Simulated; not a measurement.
**Response to strain in GaCuSe2**

Consider GaCuSe$_{2}$ in the chalcopyrite structure (space group I-42d, No. 122; a = 5.672 Å, c = 11.263 Å). Axes: x, y, z lie along a, b, c of the conventional cell.

Strains are applied to the cell and any free atomic positions relax.

Computed with Kohn–Sham DFT with the PBE functional, run with PAW and 420 eV plane waves, no spin-orbit coupling.

Notes on the quantities. pressure: mean of the normal stresses, compression positive; energy relative to the base: free energy F.

| variant | pressure | energy relative to the base | band gap | volume per atom |
|---|---|---|---|---|
| base | 0.0 GPa | 0 meV/atom | zero | 22.64 Å³ |
| uniaxial strain ε_zz = −3.00 % | 1.9 GPa | ? | 0.09 eV | 21.96 Å³ |
| uniaxial strain ε_zz = −2.25 % | 1.4 GPa | ? | 0.07 eV | 22.13 Å³ |
| uniaxial strain ε_zz = −1.50 % | ? | ? | zero | 22.30 Å³ |
| uniaxial strain ε_zz = −0.75 % | 0.5 GPa | +0.3 meV/atom | zero | 22.47 Å³ |

**Question.** Some entries are withheld; estimate them.

**Answer.** 
- uniaxial strain ε_zz = −3.00 %, energy relative to the base: +5.5 meV/atom
- uniaxial strain ε_zz = −2.25 %, energy relative to the base: +3.1 meV/atom
- uniaxial strain ε_zz = −1.50 %, pressure: 0.9 GPa
- uniaxial strain ε_zz = −1.50 %, energy relative to the base: +1.4 meV/atom

Whether these cells are dynamically stable was not tested. All final runs are without spin polarisation. Gaps under 0.05 eV, about the width of the smearing, are given as zero. The zero or small gap of GaCuSe2 can change with the level of theory.
